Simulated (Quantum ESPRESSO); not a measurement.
**Worked example: self-consistent single point of La4As3 (I-43d, 14 atoms in the cell) in Quantum ESPRESSO**

Method: LDA (PZ), GBRV 1.5 ultrasoft (LDA) pseudopotentials (plane waves; Quantum ESPRESSO 7.5).

Input:

```fortran
&CONTROL
    calculation = 'scf',
    prefix = 'pwscf',
    outdir = './out',
    pseudo_dir = './',
    tprnfor = .true.,
    tstress = .true.,
/
&SYSTEM
    ibrav = 0,
    nat = 14,
    ntyp = 2,
    ecutwfc = 40,
    ecutrho = 200,
    occupations = 'smearing',
    smearing = 'mp',
    degauss = 0.0073499,
/
&ELECTRONS
    conv_thr = 1.0e-11,
    mixing_beta = 0.7,
/
ATOMIC_SPECIES
La   138.9055  la_lda_v1.uspp.F.UPF
As    74.9216  as_lda_v1.uspp.F.UPF
CELL_PARAMETERS {angstrom}
  -4.51361900     4.51361900     4.51361900
   4.51361900    -4.51361900     4.51361900
   4.51361900     4.51361900    -4.51361900
ATOMIC_POSITIONS {crystal}
La    0.36508000    0.50000000    0.00000000
La    0.50000000    0.00000000    0.86508000
La    0.00000000    0.36508000    0.50000000
La    0.63492000    0.63492000    0.63492000
La    0.13492000    0.13492000    0.13492000
La    0.00000000    0.86508000    0.50000000
La    0.50000000    0.00000000    0.36508000
La    0.86508000    0.50000000    0.00000000
As    0.87500000    0.12500000    0.75000000
As    0.62500000    0.37500000    0.25000000
As    0.75000000    0.87500000    0.12500000
As    0.25000000    0.62500000    0.37500000
As    0.12500000    0.75000000    0.87500000
As    0.37500000    0.25000000    0.62500000
K_POINTS {automatic}
7 7 7  0 0 0
```

Output (repeated stretches shortened):

```
     Message from routine setup:
     using ibrav=0 with symmetry is DISCOURAGED, use correct ibrav instead
     G-vector sticks info
     --------------------
     sticks:   dense  smooth     PW     G-vecs:    dense   smooth      PW
     Sum        3281    2615    731               118607    84895   12527

     bravais-lattice index     =            0
     lattice parameter (alat)  =      14.7735  a.u.
     unit-cell volume          =    2482.1686 (a.u.)^3
     number of atoms/cell      =           14
     number of atomic types    =            2
     number of electrons       =       118.00
     number of Kohn-Sham states=           71
     kinetic-energy cutoff     =      40.0000  Ry
     charge density cutoff     =     200.0000  Ry
     scf convergence threshold =      1.0E-11
     mixing beta               =       0.7000
     number of iterations used =            8  plain     mixing
     Exchange-correlation= SLA  PZ   NOGX NOGC
                           (   1   1   0   0   0   0   0)

     crystal axes: (cart. coord. in units of alat)
               a(1) = (  -0.577350   0.577350   0.577350 )
               a(2) = (   0.577350  -0.577350   0.577350 )
               a(3) = (   0.577350   0.577350  -0.577350 )

     reciprocal axes: (cart. coord. in units 2 pi/alat)
               b(1) = (  0.000000  0.866025  0.866025 )
               b(2) = (  0.866025  0.000000  0.866025 )
               b(3) = (  0.866025  0.866025  0.000000 )

     ./la_lda_v1.uspp.F.UPF
     Pseudo is Ultrasoft + core correction, Zval = 11.0
     Using radial grid of  995 points,  8 beta functions with:
     Q(r) pseudized with  8 coefficients,  rinner =    1.700   1.700   1.700
                                                       1.700   1.700   1.700
                                                       1.700

     ./as_lda_v1.uspp.F.UPF
     Pseudo is Ultrasoft + core correction, Zval =  5.0
   [... lines left out ...]
         8        La     tau(   8) = (  -0.2107790   0.2107790   0.7881293  )
         9        As     tau(   9) = (   0.0000000   0.8660254   0.1443376  )
        10        As     tau(  10) = (   0.0000000   0.2886751   0.4330127  )
        11        As     tau(  11) = (   0.1443376   0.0000000   0.8660254  )
        12        As     tau(  12) = (   0.4330127   0.0000000   0.2886751  )
        13        As     tau(  13) = (   0.8660254   0.1443376   0.0000000  )
        14        As     tau(  14) = (   0.2886751   0.4330127   0.0000000  )

     number of k points=    20  Methfessel-Paxton smearing, width (Ry)=  0.0073
                       cart. coord. in units 2pi/alat
        k(    1) = (   0.0000000   0.0000000   0.0000000), wk =   0.0058309
        k(    2) = (   0.1237179   0.1237179   0.0000000), wk =   0.0699708
        k(    3) = (   0.2474358   0.2474358   0.0000000), wk =   0.0699708
   [... 17 lines left out ...]

     Dense  grid:   118607 G-vectors     FFT dimensions: (  72,  72,  72)

     Smooth grid:    84895 G-vectors     FFT dimensions: (  60,  60,  60)

     Initial potential from superposition of free atoms

     starting charge     117.7695, renormalised to     118.0000

     negative rho (up, down):  6.641E-01 0.000E+00
     Self-consistent Calculation

     iteration #  1     ecut=    40.00 Ry     beta= 0.70
     Davidson diagonalization with overlap
     ethr =  1.00E-02,  avg # of iterations =  2.0

     Threshold (ethr) on eigenvalues was too large:
     Diagonalizing with lowered threshold

     Davidson diagonalization with overlap
     ethr =  2.22E-04,  avg # of iterations =  4.0

     negative rho (up, down):  5.460E-01 0.000E+00

     total energy              =   -1057.84187849 Ry
     estimated scf accuracy    <       0.25438142 Ry

     iteration #  2     ecut=    40.00 Ry     beta= 0.70
     Davidson diagonalization with overlap
     ethr =  2.16E-04,  avg # of iterations =  4.0

     negative rho (up, down):  4.994E-01 0.000E+00

     total energy              =   -1057.89070361 Ry
     estimated scf accuracy    <       0.17915168 Ry

     iteration #  3     ecut=    40.00 Ry     beta= 0.70
     Davidson diagonalization with overlap
     ethr =  1.52E-04,  avg # of iterations =  4.0

     negative rho (up, down):  4.667E-01 0.000E+00

     total energy              =   -1057.93152807 Ry
     estimated scf accuracy    <       0.00165296 Ry

   [... 14 blocks of this kind left out ...]

     iteration # 18     ecut=    40.00 Ry     beta= 0.70
     Davidson diagonalization with overlap
     ethr =  3.21E-13,  avg # of iterations =  4.2

     negative rho (up, down):  4.724E-01 0.000E+00

     total energy              =   -1057.93389230 Ry
     estimated scf accuracy    <          3.9E-11 Ry

     iteration # 19     ecut=    40.00 Ry     beta= 0.70
     Davidson diagonalization with overlap
     ethr =  1.00E-13,  avg # of iterations =  4.2

     negative rho (up, down):  4.724E-01 0.000E+00
     End of self-consistent calculation

          k = 0.0000 0.0000 0.0000 ( 10641 PWs)   bands (ev):

   -21.1642 -21.0716 -20.9937 -20.9937 -20.9937 -20.9664 -20.9664 -20.9664
    -5.5249  -5.5249  -5.4402  -5.4402  -5.4402  -5.1166  -5.0364  -5.0364
    -4.8600  -4.8600  -4.8600  -4.8271  -4.8271  -4.8271  -4.5305  -4.3788
    -4.3788  -4.3788  -4.3643  -4.3643  -4.3643  -4.2882  -4.2882  -4.2882
     0.7902   1.6647   1.6647   1.6647   1.7555   1.7555   7.8262   7.8262
     7.8262   9.0929   9.0929   9.0929   9.1443   9.1443   9.1443   9.1519
     9.1519   9.1519   9.4032   9.6323   9.6323  10.5396  10.5396  10.5396
    10.8752  10.8752  11.4702  11.4702  11.4702  11.8254  12.5625  12.5625
    13.0019  13.0019  13.0019  13.0713  13.0713  13.0714  13.1529

          k = 0.1237 0.1237 0.0000 ( 10588 PWs)   bands (ev):

   -21.1579 -21.0715 -21.0090 -21.0055 -20.9923 -20.9676 -20.9565 -20.9560
    -5.5276  -5.5052  -5.4170  -5.4163  -5.3928  -5.1202  -5.1123  -5.0606
    -4.9229  -4.9096  -4.8771  -4.7793  -4.7654  -4.7307  -4.5420  -4.4364
    -4.3945  -4.3886  -4.3672  -4.3610  -4.3599  -4.3056  -4.2929  -4.2894
     0.8814   1.5604   1.6180   1.6705   1.7788   1.8406   7.8337   7.8717
     7.9361   8.7760   8.8576   8.8657   9.0769   9.0862   9.1258   9.1621
     9.3654   9.4313   9.6328   9.7137   9.7586  10.1059  10.2715  10.3407
    11.0005  11.1613  11.5426  11.5809  11.6807  11.9964  12.5365  12.5552
    12.6443  12.7374  12.8064  13.0266  13.0957  13.1191  13.2221

   [... 18 blocks of this kind left out ...]

     the Fermi energy is    11.6448 ev

!    total energy              =   -1057.93389230 Ry
     estimated scf accuracy    <          2.7E-12 Ry
     smearing contrib. (-TS)   =      -0.00010321 Ry
     internal energy E=F+TS    =   -1057.93378909 Ry

     The total energy is F=E-TS. E is the sum of the following terms:
     one-electron contribution =       9.45871988 Ry
     hartree contribution      =      56.60782177 Ry
     xc contribution           =    -579.04779054 Ry
     ewald contribution        =    -544.95254020 Ry

     convergence has been achieved in  19 iterations

   [... lines left out ...]
     atom    3 type  1   force =    -0.00339051    0.00339051   -0.00339051
     atom    4 type  1   force =     0.00339051    0.00339051    0.00339051
     atom    5 type  1   force =     0.00339051    0.00339051    0.00339051
     atom    6 type  1   force =    -0.00339051    0.00339051   -0.00339051
     atom    7 type  1   force =    -0.00339051   -0.00339051    0.00339051
     atom    8 type  1   force =     0.00339051   -0.00339051   -0.00339051
     atom    9 type  2   force =    -0.00000000   -0.00000000   -0.00000000
     atom   10 type  2   force =    -0.00000000   -0.00000000   -0.00000000
     atom   11 type  2   force =    -0.00000000   -0.00000000    0.00000000
     atom   12 type  2   force =    -0.00000000   -0.00000000   -0.00000000
     atom   13 type  2   force =    -0.00000000   -0.00000000    0.00000000
     atom   14 type  2   force =     0.00000000    0.00000000    0.00000000

     Total force =     0.016610     Total SCF correction =     0.000001

     negative rho (up, down):  4.724E-01 0.000E+00
          total   stress  (Ry/bohr**3)                   (kbar)     P=        0.35
   0.00000236  -0.00000000  -0.00000000            0.35       -0.00       -0.00
  -0.00000000   0.00000236  -0.00000000           -0.00        0.35       -0.00
  -0.00000000  -0.00000000   0.00000236           -0.00       -0.00        0.35

   JOB DONE.
```

The run converged in 19 iterations.

The starting cell comes from a database of computed structures (which also holds hypothetical and non-ambient phases and stackings), without a prior relaxation at this level. Its lattice was rescaled by a random factor within 2.5 % of one.

Cost on one core of a shared machine: roughly 10 min.
